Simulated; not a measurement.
```yaml
crystal:
  lattice:
    - [3.65283, 0.00000, 0.00000]
    - [-1.82641, 3.16344, 0.00000]
    - [0.00000, 0.00000, 12.00340]
  atoms:
    - { symbol: Sn, position: [0.33333, 0.66667, 0.62503] }
    - { symbol: Sn, position: [0.66667, 0.33333, 0.12503] }
    - { symbol: S, position: [0.66667, 0.33333, 0.74778] }
    - { symbol: S, position: [0.33333, 0.66667, 0.24778] }
    - { symbol: S, position: [0.00000, 0.00000, 0.00219] }
    - { symbol: S, position: [0.00000, 0.00000, 0.50219] }
```

The numbers are results of PBEsol+D3BJ with spin-orbit coupling, rigid bands (plane waves, PAW), not measurements. Condition of this run: hydrostatic pressure -2 GPa (the target of the relaxation). Geometry: cell and atoms relaxed with PBEsol+d3bj, then loaded as said.

Q: What conductivity effective mass do dilute electrons have at 300 K?

A: 0.35 (x), 0.35 (y), 0.60 (z) mₑ.

Q: What conductivity effective mass do dilute holes have at 300 K?

A: 3.5 (x), 3.5 (y), 0.93 (z) mₑ.

Q: And the band gap?

A: 1.21 eV at this level; semilocal functionals usually fall short of the measured gap.

Rigid bands, one relaxation time for all states, no polarons. Geometry: cell and atoms relaxed with PBEsol+D3(BJ).

SnS2 under load (space group P6_3mc) is not the form stable at room temperature and pressure; it is a metastable, high-pressure, high- or low-temperature or hypothetical form. The negative pressure means tension: the cell is stretched beyond its length at zero pressure, so the gap and masses are those of a stretched crystal.
